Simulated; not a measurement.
Evanescent states of BN (F-43m, zinc blende, 2 atoms a cell, 6.0 Å³ an atom, -5 GPa at this level) along the normal of (110)

Level of theory: r2SCAN (plane waves, PAW).

The gap is the functional's own. No spin-orbit coupling. Mid-gap values are interpolated on the energy grid.

Energies count from the valence-band top; κ is the least over a 12×8 mesh across the current.

```json
[
 {"E (eV)": "0.12", "κ (1/Å)": "0.089", "where": "Γ"},
 {"E (eV)": "0.34", "κ (1/Å)": "0.152", "where": "Γ"},
 {"E (eV)": "0.57", "κ (1/Å)": "0.193", "where": "Γ"},
 {"E (eV)": "0.81", "κ (1/Å)": "0.225", "where": "Γ"},
 {"E (eV)": "1.03", "κ (1/Å)": "0.251", "where": "Γ"},
 {"E (eV)": "1.26", "κ (1/Å)": "?", "where": "Γ"},
 {"E (eV)": "1.50", "κ (1/Å)": "?", "where": "Γ"},
 {"E (eV)": "1.73", "κ (1/Å)": "?", "where": "Γ"},
 {"E (eV)": "1.96", "κ (1/Å)": "?", "where": "Γ"},
 {"E (eV)": "2.19", "κ (1/Å)": "?", "where": "Γ"},
 {"E (eV)": "2.42", "κ (1/Å)": "?", "where": "Γ"},
 {"E (eV)": "2.65", "κ (1/Å)": "?", "where": "Γ"},
 {"E (eV)": "2.88", "κ (1/Å)": "?", "where": "Γ"},
 {"E (eV)": "3.10", "κ (1/Å)": "?", "where": "Γ"},
 {"E (eV)": "3.33", "κ (1/Å)": "?", "where": "Γ"},
 {"E (eV)": "3.56", "κ (1/Å)": "?", "where": "Γ"},
 {"E (eV)": "3.79", "κ (1/Å)": "?", "where": "Γ"},
 {"E (eV)": "4.03", "κ (1/Å)": "0.247", "where": "Γ"},
 {"E (eV)": "4.25", "κ (1/Å)": "0.220", "where": "Γ"},
 {"E (eV)": "4.49", "κ (1/Å)": "0.186", "where": "Γ"},
 {"E (eV)": "4.71", "κ (1/Å)": "0.140", "where": "Γ"},
 {"E (eV)": "4.95", "κ (1/Å)": "0.055", "where": "Γ"}
]
```

Problem. Fill in the missing entries.

Solution. 
- 1.26, κ (1/Å): 0.273
- 1.50, κ (1/Å): 0.293
- 1.73, κ (1/Å): 0.310
- 1.96, κ (1/Å): 0.324
- 2.19, κ (1/Å): 0.337
- 2.42, κ (1/Å): 0.349
- 2.65, κ (1/Å): 0.343
- 2.88, κ (1/Å): 0.332
- 3.10, κ (1/Å): 0.319
- 3.33, κ (1/Å): 0.305
- 3.56, κ (1/Å): 0.288
- 3.79, κ (1/Å): 0.269
